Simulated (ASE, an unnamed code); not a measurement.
composition CaAl2(SiO4)2, cell Ca6Al12Si12O48, first heated far above this temperature, then brought to it, at a temperature that wasn't checked against the liquidus, so perhaps supercooled [in the CHGNet run: some atoms moved, others hardly; mean temperature 1647 K (target 1650 K); density 2.37 g/cm³, volume +7 % from the start cell's], 1650 K. 6 frames were taken from MD with the machine-learned potential CHGNet 0.3.0 run with ASE and computed both with the unnamed code with PBE and with the machine-learned potential CHGNet 0.3.0.

- plane-wave cutoff: 420 eV
- k-points: Γ only
- Fermi-Dirac width: 0.142 eV
- spin: not polarised; no spin-orbit coupling

The cell was prepared with CHGNet: 80 FIRE steps from the random lattice; melt: 1200 steps of 1.0 fs, 3111 K, NVT (Langevin); cool: 300 steps of 1.0 fs, 3111 to 2104 K, NVT (Langevin); cool: 400 steps of 1.5 fs, 2104 to 1650 K, Langevin with a Berendsen-type barostat every 10 steps; settle: 800 steps of 1.5 fs, 1650 K, Langevin with a Berendsen-type barostat every 10 steps; hold: 300 steps, 1650 K, NVT (Langevin) at the mean cell. The atoms began on random sites, so units and networks may differ from a laboratory melt's. On the run's last frame a denser k-mesh moved the forces by 0.005 eV/Å rms, the static pressure by 0.00 GPa and the free energy by -1 meV/atom, so they are converged in k-points to about that; the cutoff wasn't tested.

**Question.** How well does the machine-learned potential reproduce the DFT forces, energies and pressure here?

**Answer.** 
```
Property                                                                     Value
--------------------------------------  ------------------------------------------
rms force component in DFT                                               1.76 eV/Å
rms force difference, CHGNet less DFT                                   0.219 eV/Å
relative force difference                                                     12 %
slope of CHGNet against DFT forces                                            0.97
rms difference of relative energies                                   2.3 meV/atom
spread of DFT energies over the frames                               11.5 meV/atom
static pressure, CHGNet less DFT                                         -0.30 GPa
force difference by element             Al 0.272, Ca 0.236, O 0.177, Si 0.291 eV/Å
```
Forces are off by 12 % of their rms size. The potential was trained on another code's PBE and PBE+U relaxation paths of database crystals (MPtrj), so part of the difference may be that of settings. The k-mesh hardly matters: a denser one moves the DFT forces of one frame by 0.005 eV/Å rms and its pressure by 0.00 GPa.
